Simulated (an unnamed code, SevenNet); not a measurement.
For antifluorite Rb2S, the machine-learned potential SevenNet-0 (trained on PBE and PBE+U data) gives:

```
Property               Value
------------------  --------
lattice constant a   7.838 Å
bulk modulus        15.3 GPa
```

Task: What does PBE0 (unnamed code, PAW) give for the same quantities?

Result: 
- lattice constant a: 7.777 Å (falls by 0.8 %)
- bulk modulus: 17.0 GPa (goes up by 11 %)

Changes are worked out from the printed values.

Unless a cell is named, each level is at its own relaxed cell (SevenNet-0 40.13, PBE0 39.20 Å³/atom).

The unnamed code's density-functional and Hartree–Fock values are scalar-relativistic unless marked +SOC, with PAW data made under PBE.
